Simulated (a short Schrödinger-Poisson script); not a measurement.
# Symmetric double-gate stack, SiO2 on p-type Si(111)

System: symmetric double-gate stack, SiO2 on p-type Si(111), at 400 K.

| layer | material | thickness (nm) | Na (cm⁻³) |
|---|---|---|---|
| 1 | SiO2 | 1.9 | - |
| 2 | Si | 2 | 2e17 |
| 3 | SiO2 | 1.9 | - |

The device is made up for the run: typed textbook-type constants, with dimensions and the other settings drawn at random. SiO2: permittivity 3.9, conduction-band edge (eV) 3.15, gap (eV) 9, electron mass (mₑ) 0.5. Si: permittivity 11.7, conduction-band edge (eV) 0, gap (eV) 1.124, Nv at 300 K (cm⁻³) 3.1e19.

Channel valleys (confinement mass, in-plane density-of-states mass, number): Δ6 0.258, 0.358, 6. At the gates, both at one voltage, the conduction-band edge of layer 1 lies 3.71 eV − eVg above the Fermi level of the channel. Gaps are held at their typed values at every temperature. Mesh 0.03 nm at interfaces.

From a short Schrödinger-Poisson script (our own, NumPy): 1D Poisson equation in equilibrium, electrons quantum, Hartree (BenDaniel-Duke, 12 states a valley, the channel's in-plane mass for all, wave functions free to enter the dielectric), parabolic valleys, classical holes, full ionisation, no traps, pinning or gate leakage.

```csv
Vg (V),electrons (cm⁻²),C (μF/cm²),Δ6 E0 (meV),Δ6 E1 (meV)
0.25,6.82e6,< 0.003,528.3,1184.9
0.3,2.91e7,< 0.003,478.3,1134.9
0.35,1.24e8,< 0.003,428.3,1084.9
0.4,5.29e8,< 0.003,378.4,1034.9
0.45,2.25e9,0.0106,328.4,985.0
0.5,9.50e9,0.0442,278.8,935.3
0.55,3.89e10,0.174,230.2,886.7
0.6,1.43e11,0.561,185.2,841.5
0.65,4.17e11,1.23,148.2,804.2
0.7,9.02e11,1.86,121.3,776.7
0.75,1.55e12,2.28,102.3,756.8
0.8,2.31e12,2.54,88.2,741.7
0.85,3.13e12,2.71,77.3,729.7
0.9,3.99e12,2.82,68.4,719.7
0.95,4.88e12,2.90,60.9,711.0
1,5.80e12,2.96,54.4,703.4
1.05,6.73e12,3.01,48.8,696.5
1.1,7.67e12,3.04,43.7,690.2
1.15,8.62e12,3.07,39.1,684.3
1.2,9.59e12,3.09,34.9,678.9
1.25,1.06e13,3.11,31.0,673.7
```

Subbands count from the Fermi level. The capacitance is that of both gates.
